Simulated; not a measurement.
Terminations of the (100) face of zinc-blende GaSb against the chemical potential of Sb. Δμ(Sb) runs from -0.32 eV (Ga-rich) to 0 (Sb-rich), a span set by the bulk's formation energy; reservoirs: alpha gallium, rhombohedral Sb. Values are surface energies in J/m², without vibrational terms. Labels give the top and bottom planes; other terminations than these are not in the comparison. The slabs are relaxed in 1x1 cells, so the surface atoms can't pair into dimers; the real face reconstructs, which lowers its energy.

Calculation: PBE (plane waves to 420 eV, PAW).

Terminations: Sb / Sb (excess 1 Sb); Ga / Ga (excess 1 Ga).

Task: Which termination is lowest at each limit, and at what surface energy?

Result: Ga-rich: Ga / Ga (excess 1 Ga), 1.05 J/m², nearly tied with Sb / Sb; Sb-rich: Sb / Sb (excess 1 Sb), 0.93 J/m².
